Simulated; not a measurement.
Start from Cs2AgBiBr6 (space group Fm-3m, No. 225; a = 11.4770 Å). Axes: x, y, z lie along the cube axes.

The values are results of PBE (PAW; 420 eV plane waves; no spin-orbit coupling), not measurements.

Strains are applied to the cell and any free atomic positions relax; under biaxial strain the out-of-plane vector relaxes too.

One change was made to it. Results:

```csv
quantity,base,after
energy relative to the base (free energy F),0 meV/atom,+5.7 meV/atom
"pressure (mean of the normal stresses, compression positive)",0.00 GPa,0.90 GPa
```

Task: Name the change that was made.
A) uniaxial strain ε_zz = −3.52 %
B) biaxial strain −4.07 %, plane normal [001], relaxed out of plane
C) strain tensor (xx, yy, zz, yz, xz, xy) = (+1.71, +0.72, −1.30, −0.90, −0.90, +0.93) %

Result: A, uniaxial strain ε_zz = −3.52 %. For comparison, the energy relative to the base in the other runs: strain tensor (xx, yy, zz, yz, xz, xy) = (+1.71, +0.72, −1.30, −0.90, −0.90, +0.93) % gives +1.8 meV/atom; biaxial strain −4.07 %, plane normal [001], relaxed out of plane gives +17 meV/atom.

Stability against distortions was not tested.
